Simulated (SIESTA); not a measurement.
Worked example: relaxation of cell and atoms of Ga2HgTe4 (I-4, 7 atoms in the cell) in SIESTA.

Level of theory: GGA PBEsol, numerical atomic orbitals DZP, PseudoDojo PBEsol standard norm-conserving potentials (rewritten from UPF to PSML) (SIESTA).

```xyz
7
Lattice="-3.1016 3.1016 5.9590 3.1016 -3.1016 5.9590 3.1016 3.1016 -5.9590" Properties=species:S:1:pos:R:3 pbc="T T T"
Ga     0.0000     0.0000     5.9590
Ga     3.1016     0.0000     2.9795
Hg     0.0000     0.0000     0.0000
Te    -1.3974     1.5244     4.3165
Te     1.5244     1.3974     7.6014
Te     4.4990     1.5772    -1.6424
Te     1.5772     1.7042     1.6424
```

Reference input (self-consistent single point, DFT, GGA PBEsol, numerical atomic orbitals DZP, PseudoDojo PBEsol standard norm-conserving potentials (rewritten from UPF to PSML)): XC.functional = GGA; XC.authors = PBEsol; potentials = PseudoDojo PBEsol standard; PAO.BasisSize = DZP; PAO.EnergyShift = 0.005 Ry; MeshCutoff = 350 Ry; kgrid.MonkhorstPack = 3 3 3; OccupationFunction = FD; ElectronicTemperature = 116.05 K; MaxSCFIterations = 150; SCF.Mixer.Method = Broyden; SCF.Mixer.Weight = 0.2. This run's input differs from it in these lines:

```diff
@@ -47,2 +47,7 @@
 Diag.ParallelOverK           true
+MD.TypeOfRun                 FIRE
+MD.Steps                     40
+MD.MaxForceTol               0.02 eV/Ang
+MD.VariableCell              true
+MD.MaxStressTol              0.05 GPa
 WriteForces                  true
```

Output (repeated stretches shortened):

```
        iscf     Eharris(eV)        E_KS(eV)     FreeEng(eV)     dDmax    Ef(eV) dHmax(eV)
   scf:    1   -19789.010479   -19972.270357   -19972.271600  1.283983 -2.240260 66.827672
   scf:    2   -20084.813784   -20068.694674   -20068.694674  1.828561 -3.677073  4.468052
   scf:    3   -20070.095788   -20069.476006   -20069.476006  0.187708 -3.883149  2.510007
   scf:    4   -20069.848502   -20069.764644   -20069.764644  0.193430 -3.679914  1.021220
   scf:    5   -20069.795638   -20069.788589   -20069.788589  0.041615 -4.048092  0.250821
   [... 5 lines left out ...]
   scf:   11   -20069.790694   -20069.790694   -20069.790694  0.000049 -4.027015  0.000998
   scf:   12   -20069.790694   -20069.790694   -20069.790694  0.000026 -4.027164  0.000619
   scf:   13   -20069.790694   -20069.790694   -20069.790694  0.000015 -4.027247  0.000410
   scf:   14   -20069.790694   -20069.790694   -20069.790694  0.000010 -4.027296  0.000282
SCF Convergence by DM+H criterion
max |DM_out - DM_in|         :     0.0000095022
max |H_out - H_in|      (eV) :     0.0002824753
SCF cycle converged after 14 iterations

Using DM_out to compute the final energy and forces

siesta: E_KS(eV) =           -20069.7907

siesta: E_KS - E_eggbox =    -20069.7907

siesta: Atomic forces (eV/Ang):
     1   -0.001405   -0.001265    0.000831
     2   -0.001309   -0.001019    0.000752
     3    0.000093   -0.000218    0.000339
     4    0.117438    0.359666   -0.108238
     5    0.359802   -0.116614    0.108225
     6   -0.115926   -0.358503   -0.108934
     7   -0.358463    0.117867    0.107412
   Tot    0.000230   -0.000086    0.000388
   Max    0.359802
   Res    0.171464    sqrt( Sum f_i^2 / 3N )
   Max    0.359802    constrained

   [... lines left out ...]
siesta: Pressure (static):         -2.46197787  kBar
siesta: Pressure (total):         -2.46197787  kBar
No target stress found, assuming hydrostatic MD.TargetPressure.
Target stress (kBar)
outcell: Cell volume (Ang**3)        :    219.8938
        iscf     Eharris(eV)        E_KS(eV)     FreeEng(eV)     dDmax    Ef(eV) dHmax(eV)
siesta: Pressure (static):         -0.10842104  kBar
siesta: Pressure (total):         -0.10842104  kBar
outcell: Cell volume (Ang**3)        :    219.8938
siesta: FreeEng =    -20069.903914
   [... lines left out ...]
siesta:     0.000026   -0.000016    0.000037
siesta:    -0.000016   -0.000012   -0.000044
siesta:     0.000037   -0.000044    0.000189

siesta: Cell volume =        219.893840 Ang**3

siesta: Pressure (static):
siesta:                Solid            Molecule  Units
siesta:          -0.00000074          0.00000020  Ry/Bohr**3
siesta:          -0.00006767          0.00001827  eV/Ang**3
siesta:          -0.10842104          0.02926840  kBar
```

The run converged. 

Summary of the result:
- Free energy E − TS: -20069.9039 eV
- Top of the valence band (on the code's own zero): -4.01 eV
- Gap on the k-point mesh: 0.64 eV
- Pressure: -0.01 GPa
- Largest force (vector length): 0.018 eV/Å
- Final cell: a = 7.3641 Å, b = 7.3644 Å, c = 7.3802 Å, α = 131.49°, β = 131.47°, γ = 71.12° (in I-4 the three lengths are equal, and so are α and β; the small differences are left over from a relaxation without imposed symmetry and with finite force and stress thresholds, not a real distortion)
- Final volume per atom: 31.41 Å³
- Relaxation steps: 40

The starting cell comes from a database of computed structures (which also holds hypothetical and non-ambient phases and stackings), without a prior relaxation at this level. Spin-orbit coupling is off. Values carry the incompleteness of an atom-centred basis.

Cost on one core of a shared machine: roughly 20 min.
